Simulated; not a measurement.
A 49-atom cell of C interstitial in hcp Ru, charge 0, off equilibrium (a step of a relaxation). These are PBE, PAW (plane waves to 420 eV) values and carry that method's errors. 4×4×4 shifted k-points, no spin polarisation. The relaxation began from host sites. No random moves were made, so the site's symmetry is held. Other starts of this defect can end lower.

```
49
Lattice="8.164 0.000 0.000 0.000 9.427 0.000 0.000 0.000 8.586" Properties=species:S:1:pos:R:3 pbc="T T T"
Ru    -0.021     1.579     1.054
Ru    -0.058     3.181     3.216
Ru     1.259     0.727     3.157
Ru     1.340     3.947     1.055
Ru    -0.052     1.580     5.397
Ru    -0.012     3.150     7.510
Ru     1.336     0.767     7.531
Ru     1.330     3.973     5.394
Ru    -0.007     6.287     1.069
Ru    -0.016     7.814     3.221
Ru     1.337     5.531     3.223
Ru     1.355     8.614     1.055
Ru    -0.006     6.285     5.376
Ru    -0.004     7.846     7.518
Ru     1.354     5.506     7.518
Ru     1.336     8.590     5.393
Ru     2.721     1.575     0.991
Ru     2.721     3.263     3.157
Ru     4.184     0.727     3.157
Ru     4.103     3.947     1.055
Ru     2.721     1.571     5.497
Ru     2.721     3.175     7.533
Ru     4.107     0.767     7.531
Ru     4.113     3.973     5.394
Ru     2.721     6.276     1.067
Ru     2.721     7.791     3.216
Ru     4.106     5.531     3.223
Ru     4.088     8.614     1.055
Ru     2.721     6.272     5.372
Ru     2.721     7.844     7.508
Ru     4.089     5.506     7.518
Ru     4.107     8.590     5.393
Ru     5.464     1.579     1.054
Ru     5.500     3.181     3.216
Ru     6.803     0.781     3.226
Ru     6.803     3.942     1.060
Ru     5.495     1.580     5.397
Ru     5.455     3.150     7.510
Ru     6.803     0.780     7.518
Ru     6.803     3.951     5.375
Ru     5.450     6.287     1.069
Ru     5.459     7.814     3.221
Ru     6.803     5.502     3.218
Ru     6.803     8.637     1.074
Ru     5.449     6.285     5.376
Ru     5.446     7.846     7.518
Ru     6.803     5.504     7.517
Ru     6.803     8.631     5.371
C      2.721     1.573     3.714
```

Question: Which atoms (counted from 1) feel the largest forces, and how much energy is released by the end of this relaxation?

Answer: 
```csv
atom,Fx,Fy,Fz,size (eV/Å)
Ru21,0.00,-0.03,3.70,3.70
Ru18,0.00,3.03,-1.30,3.29
Ru3,-2.56,-1.60,-1.28,3.28
Ru19,2.56,-1.60,-1.28,3.28
```
Relaxation lowers the energy by 0.78 eV.
